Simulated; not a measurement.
A 70-atom cell of O vacancy + O vacancy in alpha quartz, charge 0, off equilibrium (a step of a relaxation). Method: PBE, PAW (plane waves to 420 eV). 2×2×2 Γ-centred k-points, no spin polarisation. The relaxation began from host sites, with small random moves.

```
70
Lattice="10.042 0.000 0.000 -5.021 8.697 0.000 0.000 0.000 11.019" Properties=species:S:1:pos:R:3 pbc="T T T"
Si    -1.220     2.023     1.860
Si     2.400     0.002     3.668
Si     1.272     2.314    -0.019
O      0.209     1.809     1.181
O      1.436     1.110     4.387
O      0.849     3.709     4.782
O      3.337     0.696     2.549
O      2.756     2.538     0.702
Si    -1.193     2.069     7.354
Si     2.385    -0.002     9.185
Si     1.310     2.283     5.506
O     -1.073     3.245     8.479
O      0.243     1.808     6.648
O      1.433     1.117     9.886
O      0.868     3.703    10.309
O      3.346     0.694     8.047
O      2.745     2.546     6.219
Si    -3.704     6.414     1.831
Si    -0.156     4.352     3.719
Si    -1.201     6.631     0.004
O     -3.577     7.578     2.966
O     -2.216     6.134     1.157
O     -1.095     5.473     4.325
O     -1.690     8.007     4.808
O      0.797     5.034     2.593
O      0.246     6.902     0.708
Si    -3.699     6.424     7.342
Si    -0.116     4.350     9.191
Si    -1.198     6.616     5.513
O     -3.588     7.581     8.473
O     -2.268     6.143     6.636
O     -1.036     5.508     9.892
O     -1.678     7.998    10.310
O      0.827     5.037     8.043
O      0.250     6.900     6.214
Si     3.827     2.065     1.841
Si     7.471    -0.018     3.678
Si     6.305     2.257    -0.049
O      3.941     3.238     2.967
O      5.226     1.838     1.160
O      6.409     1.081     4.383
O      5.820     3.676     4.755
O      8.312     0.658     2.558
Si     3.828     2.077     7.353
Si     7.414    -0.008     9.179
Si     6.328     2.272     5.512
O      3.944     3.235     8.470
O      5.268     1.797     6.646
O      6.436     1.166     9.896
O      5.816     3.662    10.264
O      8.364     0.686     8.057
O      7.779     2.551     6.209
Si     1.310     6.421     1.845
Si     4.895     4.347     3.670
Si     3.824     6.632     0.004
O      1.436     7.577     2.967
O      2.748     6.144     1.127
O      3.956     5.458     4.372
O      3.335     7.999     4.800
O      5.881     5.006     2.580
O      5.263     6.893     0.697
Si     1.307     6.415     7.346
Si     4.902     4.352     9.174
Si     3.830     6.626     5.503
O      1.438     7.577     8.476
O      2.749     6.144     6.637
O      3.948     5.464     9.896
O      3.335     7.998    10.317
O      5.846     5.031     8.050
O      5.260     6.902     6.216
```

Problem. Which atoms (counted from 1) feel the largest forces, and how much energy is released by the end of this relaxation?

Solution. 
```json
[
 {"atom": "Si38", "Fx": "1.00", "Fy": "2.41", "Fz": "4.32", "size (eV/Å)": "5.05"},
 {"atom": "O49", "Fx": "0.96", "Fy": "-3.67", "Fz": "-3.19", "size (eV/Å)": "4.96"},
 {"atom": "Si37", "Fx": "-4.02", "Fy": "-0.25", "Fz": "0.87", "size (eV/Å)": "4.12"},
 {"atom": "Si1", "Fx": "-1.94", "Fy": "3.22", "Fz": "0.07", "size (eV/Å)": "3.76"},
 {"atom": "Si19", "Fx": "-0.39", "Fy": "-2.13", "Fz": "-2.82", "size (eV/Å)": "3.55"},
 {"atom": "O42", "Fx": "1.54", "Fy": "-1.95", "Fz": "2.22", "size (eV/Å)": "3.33"}
]
```
Relaxation lowers the energy by 2.63 eV.
